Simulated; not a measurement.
# BAsO4 (I-4, No. 82, 6 atoms in the cell; start mp-3277)

These are G0W0@PBEsol+SOC (hard PAW, contour deformation, complete-basis limit, spin–orbit shift from PBEsol) values and carry that method's errors.

Run with largest k mesh 8×8×8 (not extrapolated in the mesh).

Cell (relaxed with PBEsol):

```xyz
6
Lattice="-2.2557 2.2557 3.3992 2.2557 -2.2557 3.3992 2.2557 2.2557 -3.3992" Properties=species:S:1:pos:R:3 pbc="T T T"
B      2.2557     0.0000     1.6996
As     0.0000     0.0000     0.0000
O      0.7178     1.2475    -0.9030
O     -1.0082     1.5379     4.3022
O      1.5379     1.0082     2.4962
O      3.2640     0.7178     0.9030
```

```json
{
 "band_gap": "7.59 eV"
}
```

Note: spin–orbit coupling enters as the shift of the gap found with a semilocal functional.

The computed numbers hold no vibrational or temperature effects.

A start named mp-… is a Materials Project structure, which need not be a measured phase.
